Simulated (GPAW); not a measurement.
GPAW run on Nb (Im-3m, 1 atom in the cell): self-consistent single point.

Computed with PBE, GPAW PAW datasets PBE (gpaw-data 1.0.1) (plane waves; GPAW).

```yaml
crystal:
  lattice:
    - [-1.67076, 1.67076, 1.67076]
    - [1.67076, -1.67076, 1.67076]
    - [1.67076, 1.67076, -1.67076]
  atoms:
    - { symbol: Nb, position: [0.00000, 0.00000, 0.00000] }
```

Reference input (self-consistent single point, DFT PBE, plane waves, GPAW PAW datasets PBE (gpaw-data 1.0.1)): mode = pw; ecut = 600 eV; xc = PBE; kpts = 9 9 9; mesh shift (steps) = 0 0 0; occupations.name = fermi-dirac; occupations.width = 0.05 eV; nbands = -5; convergence.density = 1e-05 e/electron; convergence.energy = 1e-05 eV/electron; symmetry.symmorphic = false; symmetry.tolerance = 0.0005. This run's input differs from it in these lines:

```diff
@@ -14,3 +14,3 @@
             kpts=(9, 9, 9),
-            occupations={'name': 'fermi-dirac', 'width': 0.05},
+            occupations={'name': 'fermi-dirac', 'width': 0.8},
             nbands=-5,
```

Log, with long lists cut:

```
     iter     time        total  log10-change:
                         energy   eigst   dens
iter:   1 --:--:--   -11.032440
iter:   2 --:--:--   -10.946380   -1.27  -1.15
iter:   3 --:--:--   -10.442884   -0.60  -1.17
iter:   4 --:--:--   -10.423689   -2.52  -1.82
iter:   5 --:--:--   -10.430769   -1.52  -1.87
   [... 3 lines left out ...]
iter:   9 --:--:--   -10.396785   -5.16  -3.81
iter:  10 --:--:--   -10.396510   -5.62  -3.99
iter:  11 --:--:--   -10.396978   -5.61  -3.62
iter:  12 --:--:--   -10.397036   -6.65  -4.60
iter:  13 --:--:--   -10.396994c  -7.95c -5.01c
Converged after 13 iterations.

Dipole moment: (0.000000, 0.000000, 0.000000) |e|*Ang

Energy contributions relative to reference atoms: (reference = -103906.147789)

Kinetic:         +1.095149
Potential:       -4.707952
External:        +0.000000
XC:              -5.568540
Entropy (-ST):   -2.316046
Local:           -0.057628
SIC:             +0.000000
--------------------------
Free energy:    -11.555017
Extrapolated:   -10.396994

Showing only first 2 kpts
 Kpt  Band  Eigenvalues  Occupancy
  0     4      5.01836    1.99916
  0     5     11.28613    0.96956
  0     6     11.28613    0.96956
  0     7     11.28613    0.96956

  1     4      5.49278    1.99848
  1     5     11.00206    1.14605
  1     6     11.19379    1.02726
  1     7     11.74838    0.69108

Fermi level: 11.23742

No gap
No difference between direct/indirect transitions
Energy (eV): -10.396994

Forces in eV/Ang:
  0 Nb   -0.00000   -0.00000   -0.00000

Stress tensor:
    -0.039133    -0.000000     0.000000
    -0.000000    -0.039133     0.000000
     0.000000     0.000000    -0.039133
Stress (GPa, Voigt): [-6.2699 -6.2699 -6.2699  0.      0.     -0.    ]
```

The run converged in 13 iterations. GPAW prints stress with tension positive. Against the reference run the free energy drops by 1.20 eV/atom and the pressure goes from -5.52 to 6.27 GPa.

The starting cell comes from a database of computed structures (which also holds hypothetical and non-ambient phases and stackings), without a prior relaxation at this level. Its lattice was rescaled by a random factor within 2.5 % of one. Spin polarisation is off. At the reference smearing of 0.05 eV the pressure is negative, so the cell is stretched beyond its equilibrium volume; the positive pressure here comes from the 0.8 eV smearing, not from a compressed cell.
